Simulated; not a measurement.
Band edges of BaTiO3 (Pm-3m) under uniaxial stress along [110]

Cell and atoms are relaxed with PBEsol to each stress (compression positive); bands and masses by PBEsol with spin-orbit coupling, rigid bands (plane waves, PAW). Strains are changes of length against the unloaded cell.

BaTiO3 has the cubic space group Pm-3m (No. 221), the cubic perovskite structure, Pearson symbol cP5. Conventional cell: a = 3.970 Å, b = 3.970 Å, c = 3.970 Å, α = 90.00°, β = 90.00°, γ = 90.00°. Ba on 1b is surrounded by 12 O at 2.807 Å (cuboctahedral). Ti on 1a is coordinated by 6 O at 1.985 Å (octahedral). O on 3d is surrounded by 2 Ti at 1.985 Å and 4 Ba at 2.807 Å (octahedral). (Neighbours: up to the widest gap in distance over summed covalent radii, below 1.35, at either atom; cation-cation and far metal-metal contacts left out.)

```
stress (GPa)  strain [110] (%)  strain [1−10] (%)  strain [00−1] (%)  gap (eV)  mean mₑ*
------------  ----------------  -----------------  -----------------  --------  --------
-2.00                     0.69              -0.11              -0.20     1.777      0.70
-1.00                     0.34              -0.06              -0.10     1.791      0.70
0                            0                  0                  0     1.802      0.69
1.00                     -0.34               0.06               0.10     1.797      0.69
2.00                     -0.67               0.11               0.19     1.791      0.70
```

[110] is the direction of the load. Masses are conductivity masses at 300 K in electron masses, harmonic means over x, y and z.

Question: From the two loads next to zero, find the Young modulus and the ratio of transverse to axial strain, taking [1−10].

Answer: Between -1.00 and 1.00 GPa the strain along [110] changes by -0.68 % and that along [1−10] by 0.12 %. The modulus is 2.00/0.0068 = 290 GPa and the ratio of the strains 0.18 (PBEsol, atoms relaxed).

Question: How fast does the gap move on either side of zero load?

Answer: Under tension, (1.777 − 1.802) eV over -2.00 GPa = 13 meV/GPa, or about -3.6 eV per unit strain; under compression, (1.791 − 1.802) eV over 2.00 GPa = -6 meV/GPa, or about 1.6 eV per unit strain. The two slopes part by 19 meV/GPa; gaps are resolved to about 0.01 eV, which allows 10 meV/GPa, so they differ, even in sign: the gap has a turning point near zero load.

Masses are those of dilute carriers in rigid bands with one relaxation time, without polarons. Third decimals of gaps are kept for the arithmetic. Every relaxation keeps the starting phase (space group Cmmm under this load), so a transition, a distortion that breaks the symmetry or fracture can't show.

BaTiO3 (Pm-3m) is not the form stable at room temperature and pressure; it is a metastable, high-pressure, high- or low-temperature or hypothetical form.
